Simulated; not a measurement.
An input (PBE (PAW, no spin-orbit coupling)):

Input:
```yaml
crystal:
  lattice:
    - [3.4007183755, 0, 0]
    - [0, 4.8093420484, 0]
    - [0, 0, 18.4007183755]
  atoms:
    - { symbol: As, position: [0.75, 0.5, 0.4075927824] }
    - { symbol: B, position: [0.25, 0.25, 0.4075927824] }
    - { symbol: As, position: [1.25, 1, 0.5] }
    - { symbol: B, position: [0.75, 0.75, 0.5] }
    - { symbol: As, position: [1.75, 1.5, 0.5924072176] }
    - { symbol: B, position: [1.25, 1.25, 0.5924072176] }
basis: { ecutwfc: 420, ecutrho_ratio: 4, xc_grid: 2, fft_grid_basis: typed }
kpoints: { mp_grid: { grid: [10, 7, 1] } }
hamiltonian:
  xc: pbe
  dispersion: none
  pseudopotentials: { kind: paw }
scf: { occupations: { method: fermi_dirac, width: 0.05 }, convergence: { dr2_threshold: 0.0000000006 } }
relax: { f_tol: 0.01, max_steps: 50 }
output: { forces: true, stress: true }
checkpoint: { write: state.ck, write_every: 1000 }
```

Task: Which symmetry and how many k-points will the program report, and about how many plane waves at Γ?

Result: Space group Pmm2 (ITA 25) with 4 operations, k-points 24 of 70, and 5875 plane waves at Γ.

No phonon test of stability was made. The final runs are not spin-polarised. The cell was made from BAs in the zinc blende structure (space group F-43m, No. 216) by this change: a free-standing slab of 3 layers (6 atoms, 2 a layer) is cut normal to [110], with 15 Å of vacuum and the in-plane cell held at bulk.
